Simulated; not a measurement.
Model glasses of amorphous SiO2, 73 to 79 atoms (Si24O48 before any change). Each row is one cell at a composition chosen by hand, melted whole on the CHGNet potential with the anions pushed apart under 1.9 Å, quenched within some picoseconds, far faster than a real film, and relaxed with PBE, scalar-relativistic without spin-orbit coupling (plane waves to 420 eV, PAW). Each is the lower in DFT energy of 2 quenches. Cycles of charging and discharging were tried on the cells ahead of these points, and a cell that came back lower was taken. The column on the box says what of it was relaxed with the atoms; held means as the quench left it. Cells that kept moments or hold spare charge are left out. So are cells far out in the fitted variable, so that no row sets the line alone.

At the relaxed places, the spacing of the highest filled and the lowest empty level was computed at the zone centre with PBE and with r2SCAN, without spin polarisation, or with spin where the moments then died out. A level counts as spread where PBE shares it among more than a fifth of the atoms; else the element of the atom with the largest weight is named. Formal charges balance in every cell (each cation at its usual highest valence, Cu and Ag at +1, Sb at +3, H at +1, O at −2, N at −3, F and Cl at −1). r2SCAN ran with plane waves to 500 eV. Where a level is localised, the spacing isn't the band gap.

```
cell             change               box  highest filled on  lowest empty on  spacing, PBE (eV)  spacing, r2SCAN (eV)
----------  -----------  ----------------  -----------------  ---------------  -----------------  --------------------
Si24O49K2    +2 K, +1 O  volume and shape                  O           spread               2.73                  3.34
Si24O49Na2  +2 Na, +1 O  volume and shape                  O           spread               3.32                  3.92
Si24O49Be   +1 Be, +1 O             shape                  O           spread               3.61                  4.27
Si24O49Ba   +1 Ba, +1 O             shape                  O           spread               4.01                  4.64
Si24O53Ta2  +5 O, +2 Ta             shape                  O               Ta               4.17                  4.67
Si24O51Sb2  +3 O, +2 Sb             shape                  O           spread               4.38                  4.94
Si24O51Y2    +3 O, +2 Y              held                  O           spread               4.56              withheld
Si24O47F2    +2 F, −1 O  volume and shape                  O           spread               5.23                  5.93
```

Problem. Fit a straight line of the last column on the one before it through the 7 full rows, and predict the withheld value for Si24O51Y2.

Solution. Means: x = 3.921, y = 4.530. Slope = Σ(Δx Δy) / Σ(Δx²) = 3.9302 / 3.8705 = 1.015; intercept = 4.530 − (1.015) × 3.921 = 0.550 eV; r.m.s. residual 0.059 eV. Prediction: 0.550 + (1.015) × 4.56 = 5.18 eV. The run gave 5.17 eV, a miss of 0.01 eV, within the residual.

In Si24O49K2 the spacing lies under 0.8 of the table's widest and a localised level on an atom of the host, not next to a guest, bounds it: there a defect of the quenched network is a likely cause.
